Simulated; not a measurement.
Cell of (GaP)7/(ZnS)7 zinc blende (110) superlattice on ZnS, with its geometry taken from a PBE run:

```yaml
crystal:
  lattice:
    - [3.84929, 0.00000, 0.00000]
    - [0.00000, 5.44334, 0.00000]
    - [0.00000, 0.00000, 27.20572]
  atoms:
    - { symbol: Ga, position: [0.00000, 0.99689, 0.00228] }
    - { symbol: P, position: [0.50000, 0.24424, 0.99956] }
    - { symbol: Ga, position: [0.50000, 0.48239, 0.07228] }
    - { symbol: P, position: [0.00000, 0.73546, 0.07213] }
    - { symbol: Ga, position: [0.00000, 0.98419, 0.14421] }
    - { symbol: P, position: [0.50000, 0.23663, 0.14440] }
    - { symbol: Ga, position: [0.50000, 0.48398, 0.21627] }
    - { symbol: P, position: [0.00000, 0.73643, 0.21627] }
    - { symbol: Ga, position: [0.00000, 0.98419, 0.28833] }
    - { symbol: P, position: [0.50000, 0.23663, 0.28815] }
    - { symbol: Ga, position: [0.50000, 0.48239, 0.36027] }
    - { symbol: P, position: [0.00000, 0.73546, 0.36042] }
    - { symbol: Ga, position: [0.00000, 0.99689, 0.43027] }
    - { symbol: P, position: [0.50000, 0.24424, 0.43299] }
    - { symbol: Zn, position: [0.50000, 0.50113, 0.50217] }
    - { symbol: S, position: [0.00000, 0.75941, 0.50407] }
    - { symbol: Zn, position: [0.00000, 0.01597, 0.57473] }
    - { symbol: S, position: [0.50000, 0.26475, 0.57510] }
    - { symbol: Zn, position: [0.50000, 0.51467, 0.64564] }
    - { symbol: S, position: [0.00000, 0.76461, 0.64537] }
    - { symbol: Zn, position: [0.00000, 0.01445, 0.71627] }
    - { symbol: S, position: [0.50000, 0.26445, 0.71627] }
    - { symbol: Zn, position: [0.50000, 0.51467, 0.78691] }
    - { symbol: S, position: [0.00000, 0.76461, 0.78718] }
    - { symbol: Zn, position: [0.00000, 0.01597, 0.85782] }
    - { symbol: S, position: [0.50000, 0.26475, 0.85744] }
    - { symbol: Zn, position: [0.50000, 0.50113, 0.93038] }
    - { symbol: S, position: [0.00000, 0.75941, 0.92848] }
```

These are HSE06 (plane waves to 420 eV, PAW) values and carry that method's errors. No spin–orbit coupling. Its k-point mesh 5×3×1, Fermi–Dirac width 0.01 eV. HSE06 ran on meshes of its own (5×3×1); its edges and gaps are taken over the mesh and over extra points off it, mostly where PBE has its edges.

Problem. Give the plane-averaged electrostatic potential energy of an electron along the normal (the smooth PAW potential), about its mean over the cell.

Solution. (z (Å), V (eV)): (0.000, -3.63); (0.425, -1.21); (0.850, 2.92); (1.417, 0.20); (1.842, -3.45); (2.267, -2.33); (2.692, 2.23); (3.259, 1.62); (3.684, -2.80); (4.109, -3.17); (4.534, 0.95); (5.101, 2.69); (5.526, -1.83); (5.951, -3.58); (6.376, -0.38); (6.943, 3.34); (7.368, -0.62); (7.793, -3.62); (8.218, -1.64); (8.785, 3.46); (9.210, 0.79); (9.635, -3.24); (10.060, -2.72); (10.486, 1.71); (11.052, 1.91); (11.477, -2.47); (11.903, -3.34); (12.328, 0.61); (12.894, 3.15); (13.319, -1.26); (13.745, -2.75); (14.170, -0.12); (14.736, 4.04); (15.162, -0.12); (15.587, -2.78); (16.012, -1.22); (16.578, 4.02); (17.004, 0.76); (17.429, -2.61); (17.854, -1.84); (18.279, 2.60); (18.846, 1.74); (19.271, -2.30); (19.696, -2.33); (20.121, 1.66); (20.688, 2.67); (21.113, -1.79); (21.538, -2.63); (21.963, 0.68); (22.530, 3.37); (22.955, -1.16); (23.380, -2.79); (23.805, -0.20); (24.372, 4.08); (24.797, -0.04); (25.222, -2.74); (25.647, -1.32); (26.214, 3.76); (26.639, 0.70); (27.064, -3.31)
